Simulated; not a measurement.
A. RhAgO₂ (R-3m) (masses: PBEsol; dielectric response: LDA)
B. ZnO (P6_3mc) (masses: PBE with spin-orbit coupling; dielectric response: LDA)
C. SnO2 (P4_2/mnm) (masses: r2SCAN; dielectric response: LDA)

### Question
Order these by polar-phonon-limited electron mobility at 300 K, highest first (inputs computed with an electronic-structure code).

### Answer
A (3300 cm²/(V·s)), B (1390 cm²/(V·s)), C (490 cm²/(V·s))

Mobilities by the iterated Boltzmann equation for weak coupling. Model: isotropic Fröhlich coupling of one parabolic band to one effective longitudinal optical (LO) phonon, from the dielectric constants and phonon modes at the zone centre, chosen so that α equals the sum over the polar modes. Acoustic, nonpolar, intervalley and impurity scattering are left out, and they lower the mobility further; with several valleys or bands the averaged mass is a rough stand-in. Semilocal functionals tend to overestimate ε∞, which makes α low and the mobility high. They also underestimate gaps, which tends to make the electron mass too light and raises the mobility further, notably for ZnO under PBE (computed gap 0.73 eV).

Computed structure with no diffraction record at hand here (it may be known, metastable or hypothetical): RhAgO2 (R-3m).
